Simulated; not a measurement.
Substrate model: alpha-Al2O3(0001), fully hydroxylated, (sqrt3 x sqrt3)R30 cell, 3 oxygen layers, lowest OH layer fixed; cell 8.3 x 8.3 Å at 120°; about 4 Å thick over the host's atoms, 18 atoms held. Calculation: PBE-D3(BJ) (plane waves to 420 eV, PAW). k mesh 1 x 1 x 1. The slab states were run without spin polarisation. No spin-orbit coupling. No Hubbard U. Slab thickness, cell and mesh are as stated and are not converged limits. All energies are electronic energies at 0 K, without vibrations. Each state was relaxed from one prepared geometry.

End state of this step: H2O attacks the fragment of TaCl5 (twice exchanged) and HCl forms. Atoms near the product:

```
atom     x (Å)   y (Å)  z (Å)
------  ------  ------  -----
O(2)    -4.074  -1.287  6.181
O(3)    -4.026  -4.201  6.203
H(50)   -3.100  -1.278  6.254
H(52)   -5.952   0.197  7.087
H(54)   -1.678  -3.195  7.075
Ta(a0)  -3.201   2.479  7.657
Cl(a2)  -2.228  -3.930  8.955
Cl(a3)  -4.123  -1.191  9.844
Cl(a5)  -5.240   2.724  8.878
O(c0)   -2.395   1.162  8.724
H(c1)   -3.475  -2.265  9.423
H(c2)   -2.803   0.364  9.141
```

Q: What energy does it take to move HCl into the gas, one a cell, with the surface relaxed behind it, and what are its closest contacts before it leaves?

A: 0.44 eV. Its closest contacts to the rest of the cell: H(c1)...Cl(a2) 2.13 Å, Cl(a3)...H(c2) 2.16 Å, H(c1)...H(c2) 2.73 Å.

Here TaCl5 is the monomer.
